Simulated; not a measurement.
The reference is AlPO₄ (space group I-4, No. 82; a = 5.0344 Å, c = 7.4076 Å).

Level of theory: plane-wave PAW DFT at the PBEsol level (unnamed code 420 eV), no SOC.

Before the change:

The lattice parameter a is 5.034 Å.

The change: a hydrostatic pressure of 10 GPa.

Problem. How does this affect the lattice parameter a?

Solution. The lattice parameter a drops by 0.884 Å (5.034 Å → 4.150 Å).

From pressure 10 GPa on, the axis ratios lie over 15 % from the base's, so the cell there is far from its starting form. Load acts through the strain it causes; cell and atoms are relaxed under it. Stability against distortions was not tested. No other phases were tried under pressure.
